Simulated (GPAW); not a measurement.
Worked example: self-consistent single point of AlCr2C (P6_3/mmc, 8 atoms in the cell) in GPAW.

Method: LDA (Perdew-Wang 92), GPAW PAW datasets LDA (gpaw-data 1.0.1) (plane waves; GPAW).

```yaml
crystal:
  lattice:
    - [2.78272, 0.00000, 0.00000]
    - [-1.39136, 2.40991, 0.00000]
    - [0.00000, 0.00000, 12.41235]
  atoms:
    - { symbol: Al, position: [0.66667, 0.33333, 0.25000] }
    - { symbol: Al, position: [0.33333, 0.66667, 0.75000] }
    - { symbol: Cr, position: [0.33333, 0.66667, 0.41494] }
    - { symbol: Cr, position: [0.66667, 0.33333, 0.58506] }
    - { symbol: Cr, position: [0.66667, 0.33333, 0.91494] }
    - { symbol: Cr, position: [0.33333, 0.66667, 0.08506] }
    - { symbol: C, position: [0.00000, 0.00000, 0.50000] }
    - { symbol: C, position: [0.00000, 0.00000, 0.00000] }
```

Reference input (self-consistent single point, DFT PBE, plane waves, GPAW PAW datasets PBE (gpaw-data 1.0.1)): mode = pw; ecut = 950 eV; xc = PBE; kpts = 9 9 2; mesh shift (steps) = 0 0 0; occupations.name = fermi-dirac; occupations.width = 0.136 eV; nbands = -12; convergence.density = 1e-05 e/electron; symmetry.symmorphic = false; symmetry.tolerance = 0.0005; maxiter = 150. This run's input differs from it in these lines:

```diff
@@ -19,3 +19,3 @@
 calc = GPAW(mode={'name': 'pw', 'ecut': 950},
-            xc='PBE',
+            xc='LDA',
             kpts={'size': (9, 9, 2), 'gamma': True},
```

Its files differ too (potentials: GPAW PAW datasets LDA (gpaw-data 1.0.1)).

Output (repeated stretches shortened):

```
     iter     time        total  log10-change:
                         energy   eigst   dens
iter:   1 --:--:--   -88.508574
iter:   2 --:--:--   -83.633514   +0.11  -0.75
iter:   3 --:--:--   -73.762291   +0.71  -0.79
iter:   4 --:--:--   -73.834496   -0.47  -1.21
iter:   5 --:--:--   -74.605798   -0.73  -1.16
   [... 3 lines left out ...]
iter:   9 --:--:--   -72.836993   -1.54  -1.78
iter:  10 --:--:--   -72.792251   -1.03  -1.82
iter:  11 --:--:--   -72.740108   -2.26  -1.99
iter:  12 --:--:--   -72.736154   -2.41  -2.40
iter:  13 --:--:--   -72.737732c  -2.82  -2.76
iter:  14 --:--:--   -72.739594c  -2.95  -2.62
   [... lines left out ...]
iter:  41 --:--:--   -72.738385c  -6.20  -4.73
iter:  42 --:--:--   -72.738386c  -6.23  -4.74
iter:  43 --:--:--   -72.738386c  -6.44  -5.04c
iter:  44 --:--:--   -72.738386c  -6.48  -5.14c
iter:  45 --:--:--   -72.738385c  -6.57  -5.24c
iter:  46 --:--:--   -72.738385c  -6.60  -5.33c
iter:  47 --:--:--   -72.738385c  -6.72  -5.38c
   [... 4 lines left out ...]
iter:  52 --:--:--   -72.738384c  -7.13  -5.86c
iter:  53 --:--:--   -72.738384c  -7.14  -5.87c
iter:  54 --:--:--   -72.738384c  -7.20  -5.82c
iter:  55 --:--:--   -72.738384c  -7.26  -5.90c
iter:  56 --:--:--   -72.738384c  -7.41c -5.99c
Converged after 56 iterations.

Dipole moment: (-0.000000, 0.000000, 0.000002) |e|*Ang

Energy contributions relative to reference atoms: (reference = -129301.181137)

Kinetic:         +7.977272
Potential:      -20.146169
External:        +0.000000
XC:             -61.177053
Entropy (-ST):   -0.390954
Local:           +0.803043
SIC:             +0.000000
--------------------------
Free energy:    -72.933861
Extrapolated:   -72.738384

Showing only first 2 kpts
 Kpt  Band  Eigenvalues  Occupancy
  0    17      9.45518    1.99957
  0    18     10.39315    1.64722
  0    19     10.39324    1.64704
  0    20     10.42537    1.57305

  1    17      9.44681    1.99959
  1    18     10.40876    1.61262
  1    19     10.40880    1.61253
  1    20     10.40885    1.61242

Fermi level: 10.60273

No gap
   [... lines left out ...]
  2 Cr    0.00000   -0.00000   -0.21714
  3 Cr    0.00000    0.00000    0.21714
  4 Cr    0.00000    0.00000   -0.21714
  5 Cr   -0.00000   -0.00000    0.21714
  6 C     0.00000   -0.00000    0.00000
  7 C     0.00000   -0.00000    0.00000

Stress tensor:
    -0.027912     0.000000     0.000000
     0.000000    -0.027912     0.000000
     0.000000     0.000000    -0.031738
Stress (GPa, Voigt): [-4.472  -4.472  -5.0849  0.      0.      0.    ]
```

The run converged in 56 iterations. GPAW prints stress with tension positive. Against the reference run the largest force goes from 0.883 to 0.217 eV/Å.

The starting cell comes from a database of computed structures (which also holds hypothetical and non-ambient phases and stackings), without a prior relaxation at this level. Its lattice was rescaled by a random factor within 2.5 % of one. Spin polarisation is off.

Cost on one core of a shared machine: roughly 2 min.
